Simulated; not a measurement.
Starting structure for a constructed model of the (111) surface of fcc Rh, a pseudomorphic layer of Cu in the host's stacking (bottom of the slab: a bare face, its two planes held).

```
CELL_PARAMETERS angstrom
      2.70822     0.00000     0.00000
     -1.35411     2.34539     0.00000
      0.00000     0.00000    29.50000
ATOMIC_POSITIONS crystal
  Rh 0.33333 0.66667 0.27202
  Rh 0.66667 0.33333 0.34697
  Rh 0.00000 0.00000 0.42193
  Rh 0.33333 0.66667 0.49689
  Rh 0.66667 0.33333 0.57185
  Rh 0.00000 0.00000 0.64681
  Cu 0.33333 0.66667 0.72798
```

The numbers are results of PBE (plane waves to 420 eV, PAW), not measurements.

Model: 7-atom slab, 13.5 Å thick at the start with caps and adatoms (thin: gaps and levels are the slab's own), 16x16x1 mesh, Fermi-Dirac 0.1 eV, dipole correction, 2 atoms held, the rest relaxed; symmetry of the start imposed; no spin, no spin-orbit, no U. Held atoms (counted from 1): 1, 2.

**Question.** Which atoms move most when this structure relaxes, how far, and what energy is gained?

**Answer.** the energy falls by 0.15 eV. It is one candidate, not shown to be the stable structure of the face. Moves over a fifth of the largest (Å, atoms counted from 1):

```tsv
atom	Δx	Δy	Δz
Cu7	0.00	0.00	-0.32
```

Path of the relaxation:

| step | E − E_final (eV) | largest force component (eV/Å) |
|---|---|---|
| 1 | 0.152 | 0.849 |
| 2 | 0.011 | 0.175 |
| 3 | 0.001 | 0.059 |
| 4 | 0.000 | 0.009 |
